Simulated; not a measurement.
A periodic cell of Zr (hcp) whose third vector is tilted, so that it holds one planar fault; atoms relaxed along the normal.

```xyz
12
Lattice="3.2308 0.0000 0.0000 0.0000 5.1776 0.0000 1.0769 0.0000 16.7879" Properties=species:S:1:pos:R:3 pbc="T T T"
Zr     1.6154     0.0000     0.8905
Zr     1.6154     2.5888    15.8974
Zr     0.0000     0.0000    14.7725
Zr     0.0000     2.5888     2.0154
Zr     1.6154     0.0000     6.4999
Zr     1.6154     2.5888     4.7387
Zr     0.0000     0.0000     3.7112
Zr     0.0000     2.5888     7.5002
Zr     1.6154     0.0000    12.0492
Zr     1.6154     2.5888    10.2879
Zr     0.0000     0.0000     9.2877
Zr     0.0000     2.5888    13.0767
```

k-points: Γ-centred 13×8×3 mesh; occupations: Fermi-Dirac, 0.10 eV; spin polarisation not allowed. Scalar-relativistic, no spin-orbit coupling.

Question: By how much is the crystal slipped, and what fault energy does PBE give against the unslipped cell?

Answer: On the prismatic {10-10} plane the upper crystal moved by 4/12 of 1/3<11-20>, a shift of (1.08, 0.00) Å; the fault energy is 221 mJ/m² at the held height of the stack.
